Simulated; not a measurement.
Starting structure for CH3 on monolayer 1H MoS2, one in a 3x3 cell, started at the site 'top S'.

```
CELL_PARAMETERS angstrom
      9.55396     0.00000     0.00000
     -4.77698     8.27397     0.00000
      0.00000     0.00000    22.50000
ATOMIC_POSITIONS crystal
  Mo 0.11111 0.22222 0.50000
  Mo 0.11111 0.55556 0.50000
  Mo 0.11111 0.88889 0.50000
  Mo 0.44444 0.22222 0.50000
  Mo 0.44444 0.55556 0.50000
  Mo 0.44444 0.88889 0.50000
  Mo 0.77778 0.22222 0.50000
  Mo 0.77778 0.55556 0.50000
  Mo 0.77778 0.88889 0.50000
  S  0.22222 0.11111 0.56945
  S  0.22222 0.44444 0.56945
  S  0.22222 0.77778 0.56945
  S  0.55556 0.11111 0.56945
  S  0.55556 0.44444 0.56945
  S  0.55556 0.77778 0.56945
  S  0.88889 0.11111 0.56945
  S  0.88889 0.44444 0.56945
  S  0.88889 0.77778 0.56945
  S  0.22222 0.11111 0.43055
  S  0.22222 0.44444 0.43055
  S  0.22222 0.77778 0.43055
  S  0.55556 0.11111 0.43055
  S  0.55556 0.44444 0.43055
  S  0.55556 0.77778 0.43055
  S  0.88889 0.11111 0.43055
  S  0.88889 0.44444 0.43055
  S  0.88889 0.77778 0.43055
  C  0.22222 0.11111 0.65123
  H  0.33003 0.11111 0.66768
  H  0.22222 0.21892 0.66768
  H  0.11441 0.00330 0.66768
```

Level of theory: PBE (plane waves to 420 eV, PAW).

Slab: 31 atoms; k 2x2x1, smearing 0.01 eV, dipole-corrected; 1 atoms held, the rest relaxed; no symmetry held; spin-polarised, no spin-orbit, no U, no dispersion correction. Held atoms (counted from 1): 5.

Q: Which atoms move most when this structure relaxes, how far, and what energy is gained?

A: the energy falls by 0.11 eV. The run ends with a moment of 0.0 μB a cell, though the cell has an odd number of electrons (241): the number of filled bands differs between the k-points of this coarse 2x2x1 mesh, so the zero moment may come from the mesh. At the end it is bonded to S. In PBE it is, or lies within 0.03 eV of, the lowest of the starts that converged. Moves over a fifth of the largest (Å, atoms counted from 1):

```json
[
 {"atom": "H29", "Δx": "-0.03", "Δy": "-0.30", "Δz": "-0.20"},
 {"atom": "H30", "Δx": "0.27", "Δy": "0.12", "Δz": "-0.20"},
 {"atom": "H31", "Δx": "-0.24", "Δy": "0.17", "Δz": "-0.20"},
 {"atom": "C28", "Δx": "0.00", "Δy": "0.00", "Δz": "-0.16"},
 {"atom": "S10", "Δx": "0.00", "Δy": "0.00", "Δz": "-0.12"}
]
```

Path of the relaxation:

| step | E − E_final (eV) | largest force component (eV/Å) |
|---|---|---|
| 1 | 0.112 | 0.379 |
| 3 | 0.026 | 0.318 |
| 5 | 0.005 | 0.208 |
| 7 | 0.002 | 0.048 |
| 9 | 0.001 | 0.035 |
| 11 | 0.001 | 0.046 |
| 12 | 0.000 | 0.015 |
| 14 | 0.000 | 0.022 |
